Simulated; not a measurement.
Start from ZrN in the rock salt structure (space group Fm-3m, No. 225; a = 4.586 Å; relaxed with 0.1 eV smearing). Axes: x, y, z lie along the cube axes.

Method: r2SCAN, PAW, cutoff 500 eV, no spin-orbit coupling.

The change: compressive biaxial strain of 1.04 % in the plane normal to [001], as in epitaxy on a mismatched substrate; the out-of-plane cell vector and the atoms relax.

**Question.** What happens to the out-of-plane strain?

**Answer.** The out-of-plane strain amounts to +0.45 %.

**Question.** What does the calculation give for the energy relative to the base after the change?

**Answer.** The energy goes up by 5.3 meV/atom.

Stability against distortions was not tested. The final runs are not spin-polarised. An odd electron count without spin: ZrN.
